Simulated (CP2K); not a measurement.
Band structure of the (001) slab of BiTeBr (cut from a parent of space group no. 156; 3 atoms in the cell).

```
BiBrTe
1.0
    4.33592     0.00000     0.00000
   -2.16796     3.75502     0.00000
    0.00000     0.00000    19.59460
Bi Te Br
1 1 1
Direct
  0.00000   0.00000   0.50321
  0.33333   0.66667   0.59172
  0.66667   0.33333   0.40828
```

Method: PBE, GPW, DZVP-MOLOPT-SR-GTH basis, GTH-PBE potentials (GTH_POTENTIALS) in CP2K.

Settings: CUTOFF = 400 Ry; REL_CUTOFF = 50 Ry; SMEAR/METHOD = GAUSSIAN; SIGMA = 0.2 eV; KPOINTS/SCHEME = MONKHORST-PACK 9 9 1; XC_FUNCTIONAL = PBE; Bi/BASIS_SET = DZVP-MOLOPT-SR-GTH-q5; Bi/POTENTIAL = GTH-PBE-q5; Te/BASIS_SET = DZVP-MOLOPT-SR-GTH-q6; Te/POTENTIAL = GTH-PBE-q6; Br/BASIS_SET = DZVP-MOLOPT-SR-GTH-q7; Br/POTENTIAL = GTH-PBE-q7; METHOD = GPW; EPS_DEFAULT = 1e-11.

The starting cell comes from a database of computed structures (which also holds hypothetical and non-ambient phases and stackings), without a prior relaxation at this level. The slab is cut from that crystal, and its faces are unrelaxed. Its lattice was rescaled in the plane by a random factor within 2.5 % of one. Spin-orbit coupling is off. Spin polarisation is off, though cut faces can carry moments; a gap of a slab can lie between surface states. The two faces of this cut differ, and no dipole correction was used. Values carry the incompleteness of an atom-centred basis.

Problem. Predict the gap along the standard path and the places of the band edges.

Solution. The gap along the path is 1.68 eV, from a point between K and Γ to Γ; the smallest direct gap on it is 2.01 eV.

Levels in eV from the top of the valence band on the SCF mesh, bands 6 to 10:
| point | 6 | 7 | 8 | 9 | 10 |
|---|---|---|---|---|---|
| Γ | -1.34 | -0.36 | -0.33 | -0.33 | 1.68 |
| M | -2.29 | -1.15 | -0.79 | -0.77 | 2.60 |
| K | -2.90 | -1.22 | -0.91 | -0.43 | 3.04 |

Higher empty bands are left out: an atom-centred basis made for the valence describes them poorly.
